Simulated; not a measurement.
**A computed series for ZnSiP2: response to strain**

Consider ZnSiP₂ in the chalcopyrite structure (space group I-42d, No. 122; a = 5.419 Å, c = 10.540 Å).

Strains are applied to the cell and any free atomic positions relax.

Calculations: PBE, PAW, 420 eV (no SOC).

Notes on the quantities. energy relative to the base: free energy F.

| isotropic strain (%) | energy relative to the base (meV/atom) |
|---|---|
| 0 | 0.0 |
| 0.75 | 2.5 |
| 1.5 | ? |
| 2.25 | 21.4 |
| 3 | 37.1 |

Task: Fit ΔE = Aε² + Bε³ (ε in %) to the rows shown and predict the withheld row.

Result: Least squares on the printed values gives A = 4.54 and B = -0.14 meV/atom (largest residual 0.0 meV/atom); this predicts 9.7 meV/atom, and the run gives 9.8 meV/atom, in agreement.

No phonon test of stability was made.
